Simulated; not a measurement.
Sb(001) slab, cut from rhombohedral Sb: Sb24, 6 atomic planes, area 67 Å², cell height 21.2 Å with vacuum; both faces free, started from the bulk cut, in-plane cell fixed at 1.003 times the relaxed lattice. All values below come from PBE (plane waves, PAW). Mean temperature 280 K, 12.0 ps sampled after 11.4 ps of Langevin dynamics; k-points: 2x2x1 mesh shifted by half a step in the plane; no spin polarisation or spin-orbit coupling. So thin a slab has no true bulk in its middle, and the cell admits only reconstructions that fit it.

A denser in-plane k-mesh moves the forces of one frame by 0.05 eV/Å rms. The shifted mesh also breaks the threefold symmetry of the face, which would forbid a mean sideways shift of whole planes, so the in-plane shifts of 0.07 Å are most likely an artefact of the mesh. Bonds are counted up to Sb-Sb 4.09 Å; heights count from the centre of mass.

| plane (from the bottom) | atoms | start height (Å) | mean height (Å) | spread of site heights (Å) | rms motion, normal (Å) | rms motion, in plane (Å) | in-plane shift from the start (Å) | coordination |
|---|---|---|---|---|---|---|---|---|
| 1 | Sb4 | -4.62 | -4.74 | 0.00 | 0.14 | 0.14 | 0.07 | 3.1 |
| 2 | Sb4 | -3.09 | -3.21 | 0.00 | 0.15 | 0.14 | 0.07 | 6.0 |
| 3 | Sb4 | -0.76 | -0.76 | 0.00 | 0.10 | 0.11 | 0.01 | 6.1 |
| 4 | Sb4 | 0.76 | 0.76 | 0.00 | 0.11 | 0.11 | 0.01 | 6.0 |
| 5 | Sb4 | 3.09 | 3.21 | 0.00 | 0.16 | 0.14 | 0.07 | 6.1 |
| 6 | Sb4 | 4.62 | 4.74 | 0.00 | 0.14 | 0.15 | 0.07 | 3.2 | 
